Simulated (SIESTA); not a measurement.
**Several settings converged on ZnS (R3m, 2 atoms in the cell)**

```
ZnS
1.0
    0.00000     2.71853     2.71853
    2.71853     0.00000     2.71853
    2.71853     2.71853     0.00000
Zn S
1 1
Direct
  0.00531   0.00531   0.00531
  0.25000   0.25000   0.25000
```

Base method: GGA PBE, numerical atomic orbitals TZP, PseudoDojo PBE standard norm-conserving potentials (rewritten from UPF to PSML) (SIESTA).

Base settings: XC.functional = GGA; XC.authors = PBE; potentials = PseudoDojo PBE standard; PAO.BasisSize = TZP; PAO.EnergyShift = 0.005 Ry; MeshCutoff = 300 Ry; kgrid.MonkhorstPack = 3 3 3; OccupationFunction = FD; ElectronicTemperature = 20 meV; MaxSCFIterations = 150.

**The setting MeshCutoff**

The second cell is the first with its lattice scaled by 0.98.

The k-point mesh stays at the base's, so the ladder's end is converged at best in this setting alone.

Only quantities that move along the ladder and can be compared are tabulated; the gap is left out on so coarse a mesh.

| MeshCutoff | free energy less the last step's (meV/atom) | energy of the compressed cell less the first (meV/atom) | pressure (GPa) | largest difference of a force vector from the last step's (eV/Å) |
|---|---|---|---|---|
| 135 Ry (162 Ry used) | -51.42 | 43.46 | 3.21 | 0.101 |
| 210 Ry (252 Ry used) | -12.19 | 40.26 | 2.75 | 0.004 |
| 255 Ry (287 Ry used) | -7.82 | 35.89 | 2.73 | 0.011 |
| 600 Ry (646 Ry used) | 0.00 | 38.81 | 2.62 | 0.000 |

Coarsest MeshCutoff that holds the free energy within 5 meV/atom: not settled: the last two steps still differ by 7.8 meV/atom, over half the tolerance, so the ladder does not show it.

Coarsest MeshCutoff that holds the forces within 0.02 eV/Å: not settled: the last two steps still differ by 0.011 eV/Å, over half the tolerance, so the ladder does not show it.

Coarsest MeshCutoff that holds the energy of the compressed cell less the first within 2 meV/atom: not settled: the last two steps still differ by 2.9 meV/atom, over half the tolerance, so the ladder does not show it.

**The setting basis size**

Moved along: PAO.BasisSize.

The second cell is the first with its lattice scaled by 0.98.

The mesh stays at the base's, so the ladder's end is converged at best in this setting alone.

The sets are ordered by size and need not be nested.

Only quantities that move along the ladder and can be compared are tabulated; the gap is left out on so coarse a mesh.

```tsv
basis (functions)	energy of the compressed cell less the first (meV/atom)	pressure (GPa)	largest difference of a force vector from the last step's (eV/Å)
SZ (14)	38.66	2.21	0.054
SZP (22)	16.58	-0.41	0.006
DZ (24)	66.28	6.07	0.020
DZP (32)	37.25	2.41	0.001
TZP (42)	39.14	2.64	0.000
```

Coarsest basis (functions) that holds the forces within 0.005 eV/Å of the last step, with all finer ones: DZP (32); the step before is off by 0.020 eV/Å.

Coarsest basis (functions) that holds the energy of the compressed cell less the first within 1 meV/atom: not settled: the last two steps still differ by 1.9 meV/atom, over half the tolerance, so the ladder does not show it.

Coarsest basis (functions) that holds the pressure within 1 GPa of the last step, with all finer ones: DZP (32); the step before is off by 3.4 GPa.

On the base run: the starting cell has typed, rounded lattice constants, without a prior relaxation at this level. Its lattice was rescaled by up to half a per cent. One atom was moved a little off its site on purpose. Values carry the incompleteness of an atom-centred basis.

Left out of this page: 1 run of the series failed or unconverged; 1 run of the series outside the window shown, repeating another row's setting, or not comparable.
